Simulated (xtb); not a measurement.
xtb 6.7.1, GFN2-xTB: Mn(NMe2)(amdMe) (CC1[N](C)[Mn]([N](C)C)<-[N]=1C), charge 0, multiplicity 6, 25 atoms. The geometry is a generated start, not checked to be a minimum at this level.

```json
{
  "method": "GFN2-xTB",
  "--acc": "1 (default)",
  "--etemp (K)": "300 (default)",
  "detailed input (--input)": "none: ANC optimiser, Lindh (1995) Hessian, microcycle=20, maxdispl=1.0, hlow=0.01 (default)",
  "basis_functions": "61",
  "valence_electrons": "61"
}
```

```xyz
25

Mn    -1.0249    -1.1571     0.4100
N      0.0061    -1.0792     2.0914
C     -0.3214    -0.2263     3.2111
C      1.2046    -1.8345     2.3784
H     -0.5405    -0.8237     4.1101
H      0.5200     0.4402     3.4565
H     -1.1949     0.3840     2.9708
H      2.0412    -1.1630     2.6261
H      1.0518    -2.5018     3.2409
H      1.4815    -2.4360     1.5102
C      0.0571     1.3597    -2.5406
C     -0.3806     0.4006    -1.4606
N     -1.2993     0.7207    -0.5482
C     -1.8371     2.0619    -0.5230
N      0.1168    -0.8331    -1.3498
C      1.1794    -1.2512    -2.2359
H      0.3706     0.8209    -3.4300
H      0.8961     1.9594    -2.1878
H     -0.7546     2.0302    -2.8088
H     -2.4375     2.1796     0.3799
H     -1.0418     2.8194    -0.5103
H     -2.4856     2.2538    -1.3894
H      1.5599    -2.2146    -1.8936
H      0.8213    -1.3749    -3.2668
H      2.0118    -0.5350    -2.2407
```

Charge 0 and multiplicity 6 are set for this test and not shown to be the ground state. GFN-xTB has no spin term: --uhf 5 sets the occupations alone.

The structure is relaxed from this start with --opt LEVEL for the levels crude, sloppy, loose, lax, normal, tight, vtight, extreme, once each. Up to the end of the extreme run atoms move by at most 0.78 Å along an axis.

### Question
Which level is enough to come within 5 meV of the tightest end point?

### Answer
tight: 71 cycles against 86, ending 0.40 meV above.

```json
[
 {"level": "crude", "cycles": "1", "energy above the extreme run (meV)": "11", "gradient norm (eV/Å)": "0.15"},
 {"level": "sloppy", "cycles": "1", "energy above the extreme run (meV)": "11", "gradient norm (eV/Å)": "0.15"},
 {"level": "loose", "cycles": "1", "energy above the extreme run (meV)": "11", "gradient norm (eV/Å)": "0.15"},
 {"level": "lax", "cycles": "2", "energy above the extreme run (meV)": "10", "gradient norm (eV/Å)": "0.056"},
 {"level": "normal", "cycles": "15", "energy above the extreme run (meV)": "7.2", "gradient norm (eV/Å)": "0.0095"},
 {"level": "tight", "cycles": "71", "energy above the extreme run (meV)": "0.40", "gradient norm (eV/Å)": "0.015"},
 {"level": "vtight", "cycles": "85", "energy above the extreme run (meV)": "under 0.01", "gradient norm (eV/Å)": "0.0030"},
 {"level": "extreme", "cycles": "86", "energy above the extreme run (meV)": "—", "gradient norm (eV/Å)": "0.0023"}
]
```
